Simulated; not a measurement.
Base system: Rh in the fcc (Cu type) structure (space group Fm-3m, No. 225; a = 3.832 Å; relaxed with 0.1 eV smearing). Axes: x, y, z lie along the cube axes.

Calculations: unnamed code, PBE, PAW, cutoff 420 eV, without spin-orbit coupling, earlier PAW set.

Before the change:

| Item | Result |
|---|---|
| Pressure | 0.0 GPa |
| Volume per atom | 14.07 Å³ |

One thing is altered: tensile biaxial strain of 3.46 % in the plane normal to [110], as in epitaxy on a mismatched substrate; the out-of-plane cell vector and the atoms relax.

### Question
What does the calculation give for the pressure and volume per atom after the change?

### Answer
The pressure (mean of the normal stresses, compression positive) goes from zero to -10.4 GPa; the volume per atom grows by 0.72 Å³ to 14.79 Å³.

A biaxial case was relaxed in a doubled cell and then solved in the primitive one. Whether these cells are dynamically stable was not tested. The final runs are not spin-polarised. Rh lies near a magnetic instability that expansion can trigger; it was not tested.
